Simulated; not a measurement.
## Refining one setting for Ga2O3 (P1, 10 atoms in the cell)

```xyz
10
Lattice="2.4987 1.4426 4.4836 -2.4987 1.4426 4.4836 0.0000 -2.8853 4.4836" Properties=species:S:1:pos:R:3 pbc="T T T"
Ga    -0.0489     0.0188    11.4660
Ga     0.0036     0.0521     1.9082
Ga     0.0035    -0.0088     8.6483
Ga    -0.0172    -0.0048     4.7330
O      0.7990     1.5926     5.6248
O     -0.7666    -1.5562     7.9107
O     -1.7151    -0.2038     5.6734
O      1.7776     0.1963     7.8380
O      0.9357    -1.4288     5.6338
O     -0.9715     1.3426     7.8170
```

Level of theory: HSE06, PAW files made with PBE (plane waves).

The starting cell comes from a database of computed structures (which also holds hypothetical and non-ambient phases and stackings), without a prior relaxation at this level. Its atoms were displaced at random from the sites of space group no. 167. In the base run, forces exceed 1 eV/Å. The program's pressure includes its estimate of the finite-basis (Pulay) stress.

Held fixed: basis.ecutwfc = 420 eV; hamiltonian.xc = hse06; hamiltonian.pseudopotentials = {kind: paw} (the program's default PAW files); scf.occupations.method = fermi_dirac; scf.occupations.width = 0.05 eV.

ΔF is the free energy per atom less that of the last row (4 4 4).

| kpoints.mp_grid.grid | ΔF (meV/atom) | pressure (GPa) | largest force (eV/Å) | gap on the mesh (eV) | k-points |
|---|---|---|---|---|---|
| 1 1 1 | 214.3 | -3.17 | 2.111 | 4.889 | 1 |
| 2 2 2 | 8.5 | -0.36 | 1.806 | 4.638 | 8 |
| 3 3 3 | 0.43 | -0.15 | 1.799 | 4.561 | 14 |
| 4 4 4 | 0.00 | -0.12 | 1.799 | 4.531 | 36 |

Gap on the mesh within 0.05 eV of the last row: from kpoints.mp_grid.grid = 3 3 3 on; the one before it is off by 0.11 eV. Only the last setting checks this, so the series should go further.

Energy within 2 meV/atom of the last row: from kpoints.mp_grid.grid = 3 3 3 on; the one before it is off by 8.5 meV/atom. Only the last setting checks this, so the series should go further.

Gaps are taken between levels on the mesh.

Keys are those of the program.
